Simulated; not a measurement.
TaS2 (model structure, started from the 3R-MoS2 type, R3m, No. 160, 3 atoms in the cell): properties by level of theory

```tsv
level (code)	lattice parameter a (Å)	c axis length (Å)
PBE	[?]	[?]
PBEsol	[?]	18.430
PBE-D3(BJ)	[?]	[?]
```

**Question.** Some entries are withheld; supply them.

**Answer.** 
- PBE, lattice parameter a (Å): 3.341
- PBE, c axis length (Å): 20.822
- PBEsol, lattice parameter a (Å): 3.293
- PBE-D3(BJ), lattice parameter a (Å): 3.300
- PBE-D3(BJ), c axis length (Å): 17.871

The program's density-functional and Hartree–Fock values are scalar-relativistic unless marked +SOC, with PAW data made under PBE.

The computed numbers hold no vibrational or temperature effects.

A model structure was made by putting elements into a prototype or built by hand; it is no filed structure, need not be a known phase, and can be a saddle point held by its symmetry.
